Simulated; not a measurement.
# Gap of an alloy cell at several levels: alloys of the corundum type

On the PBE geometry (PBE+D3(BJ) for the tetradymite and GeS types) and on sampled points; hybrids on coarser meshes. Materials are held in the type or stacking named, stable or not, often strained. Rows are the cases that had run and converged at both levels, not a random draw. Left out are cells that changed their structure type and some materials kept out of this collection; a table shows part of the rows. Hybrids took coarser meshes than PBE, which enters small differences. Alloys are single small cells, many of them ordered, named with their space group.

Plane-wave PAW runs of the program at 420 eV; SOC marks spin–orbit coupling, which the other levels lack. These are levels of theory set side by side, not measurements.

```
system                       PBE (eV)  HSE06  PBE+SOC
---------------------------  --------  -----  -------
(1) Ga3IrO6 (20 atoms, P2)       0.00   1.63     0.00
(2) GaIr3O6 (20 atoms, P2)       0.44   2.20     0.39
(3) Ga7InO12 (40 atoms, C2)      2.07      –     2.07
(4) Ga3IrO6 (40 atoms, P1)       0.12      –     0.05
(5) GaSc3O6 (20 atoms, P2)       3.76   5.50        –
```

Question: Over the rows of this table, how does PBE stand against the other levels (in eV)?

Answer: 
```json
[
 {"against": "HSE06", "rows": "3", "mean of PBE less it": "-1.710", "median": "-1.740", "mean size": "1.710", "largest size": "1.76"},
 {"against": "PBE+SOC", "rows": "4", "mean of PBE less it": "+0.030", "median": "+0.025", "mean size": "0.030", "largest size": "0.07"}
]
```
